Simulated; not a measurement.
# How the smallest direct gap on the k points sampled of Bi2SiO5 (Cmc2₁, No. 36, 16 atoms in the cell; start mp-28144) moves with the method

No measured value is used here.

Problem. Put these levels in order of the smallest direct gap on the k points sampled that they give for Bi2SiO5 (Cmc2₁, No. 36, 16 atoms in the cell; start mp-28144), smallest first: HSE06, LDA, PBE0, PBEsol+SOC, r²SCAN+SOC.

Solution. PBEsol+SOC (2.50 eV), LDA (2.72 eV), r²SCAN+SOC (3.01 eV), HSE06 (4.00 eV), PBE0 (4.71 eV)

At these levels the smallest gap is indirect and lower: LDA 2.65, PBEsol+SOC 2.37, r²SCAN+SOC 2.89 eV. Computed values are for a static lattice. Levels without +SOC have no spin–orbit coupling; where heavier elements are present it shifts gaps, mostly down, and can invert bands.  Values are at the PBEsol cell. Cutoffs differ between the levels, and HSE06 and PBE0 ran on a coarser k mesh (4×4×4) than the others (8×8×6). Their smallest gap on that mesh is direct, which doesn't show that hybrids make the gap direct: a coarse mesh can miss the band edges. The program's density-functional and Hartree–Fock values are scalar-relativistic unless marked +SOC, with PAW data made under PBE.

A start named mp-… is a Materials Project structure, which need not be a measured phase.
